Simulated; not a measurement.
A structure of (Ru,Os) alloy cell OsRu (hexagonal close-packed start) off equilibrium:

```yaml
crystal:
  lattice:
    - [0.00000, -4.75952, -4.32699]
    - [0.00000, 4.76006, -4.32758]
    - [5.49651, -0.00027, 4.32728]
  atoms:
    - { symbol: Os, position: [0.58490, 0.41623, 0.25074] }
    - { symbol: Os, position: [0.20714, 0.54260, 0.99978] }
    - { symbol: Os, position: [0.70736, 0.04282, 0.00022] }
    - { symbol: Ru, position: [0.33406, 0.16655, 0.75098] }
    - { symbol: Os, position: [0.45725, 0.79334, 0.50000] }
    - { symbol: Os, position: [0.95726, 0.29183, 0.50000] }
    - { symbol: Ru, position: [0.08308, 0.91556, 0.24902] }
    - { symbol: Os, position: [0.83415, 0.66549, 0.74926] }
    - { symbol: Ru, position: [0.54164, 0.20888, 0.50000] }
    - { symbol: Ru, position: [0.16802, 0.33304, 0.24983] }
    - { symbol: Os, position: [0.66720, 0.83145, 0.24985] }
    - { symbol: Ru, position: [0.29101, 0.95915, 0.00010] }
    - { symbol: Ru, position: [0.41818, 0.58320, 0.75017] }
    - { symbol: Os, position: [0.91735, 0.08161, 0.75015] }
    - { symbol: Ru, position: [0.04050, 0.70921, 0.50000] }
    - { symbol: Ru, position: [0.79091, 0.45905, 0.99990] }
```

Calculation: PBE (plane waves to 420 eV, PAW). Scalar-relativistic, without spin–orbit coupling; the runs are not spin-polarised. Its k-point mesh 6×6×6, Fermi–Dirac width 0.05 eV.

Q: What forces act on the atoms (eV/Å, in the order given), and what is the pressure?

A: 
| atom | Fx | Fy | Fz |
|---|---|---|---|
| Os1 | -0.047 | -0.011 | -0.001 |
| Os2 | -0.019 | -0.034 | 0.006 |
| Os3 | 0.019 | -0.034 | 0.006 |
| Ru4 | -0.054 | -0.037 | 0.002 |
| Os5 | 0.000 | -0.092 | 0.011 |
| Os6 | 0.000 | 0.014 | -0.019 |
| Ru7 | 0.054 | -0.037 | 0.002 |
| Os8 | 0.047 | -0.011 | -0.001 |
| Ru9 | 0.000 | 0.040 | 0.005 |
| Ru10 | -0.004 | 0.031 | 0.021 |
| Os11 | 0.032 | 0.092 | -0.025 |
| Ru12 | -0.008 | -0.014 | -0.007 |
| Ru13 | 0.004 | 0.031 | 0.021 |
| Os14 | -0.032 | 0.092 | -0.025 |
| Ru15 | 0.000 | -0.018 | 0.009 |
| Ru16 | 0.008 | -0.014 | -0.007 |

Pressure: -3.18 GPa.
